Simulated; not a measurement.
The reference is W$_{2}$C (space group P-3m1, No. 164; a = 3.0342 Å, c = 4.6583 Å; relaxed with 0.1 eV smearing). Axes: x lies along a and z along c of the hexagonal cell.

The values are results of PBE-D3(BJ), spin-orbit coupling left out, not measurements.

Strains are applied to the cell and any free atomic positions relax; under stress the whole cell relaxes.

One change was made to it. Results:

```csv
quantity,base,after
energy relative to the base (free energy F),0 meV/atom,+2.6 meV/atom
```

Problem. Which change produced these results?
A. isotropic strain −1.54 %
B. uniaxial strain ε_zz = −3.85 %
C. uniaxial stress, 5 GPa compression along z

Solution. C, uniaxial stress, 5 GPa compression along z. The volume per atom goes from 12.38 to 12.34 Å³, as the cell is free to widen across the load. For comparison, the energy relative to the base in the other runs: uniaxial strain ε_zz = −3.85 % gives +35 meV/atom; isotropic strain −1.54 % gives +29 meV/atom.

Stability under load was not tested beyond the relaxation. The final runs are not spin-polarised.
